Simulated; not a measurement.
System: B vacancy in BN (P6_3mc) (charge state -3). The step: one B atom jumps into the vacancy from a nearby B site; the atom moves 2.46 Å along (0.00, -0.96, 0.00) of the unit cell; the moving atom starts with neighbours N at 1.46, N at 1.59, 2 N at 1.61 Å and ends with N at 1.46, N at 1.59, 2 N at 1.61 Å. DFT values are from the program (plane-wave PAW, 420 eV unless said) in a cell of 128 host sites, spin-restricted, static, with no finite-size correction. The host's phase is taken as given; its stability against other phases was not computed. The charge state is imposed; whether it is stable for some Fermi level was not computed. Forms of the defect that were not tried may lie lower. For the PBE band: the program found a first-order saddle point.

| Level | Forward barrier (eV) | Cost of the band or of the saddle's single point |
|---|---|---|
| CHGNet universal potential (has no charge state), its own band | 2.13 | - |
| PBE, the Γ point alone, band relaxed | 3.27 | about 24 core-minutes (a rough figure) |
| PBE, a 2×2×2 k-point mesh shifted by half a step along c, same geometries | 3.24 | about 110 core-seconds (a rough figure) |
| r2SCAN at 500 eV, the Γ point alone, same geometries | ? | around 50 core-seconds (rough) |
| HSE06, Γ point alone, same geometries | 3.52 | very roughly 5 core-minutes |

Some entries are withheld; supply them.


- r2SCAN at 500 eV, the Γ point alone, same geometries, Forward barrier (eV): 3.48

The program is a first-principles code.
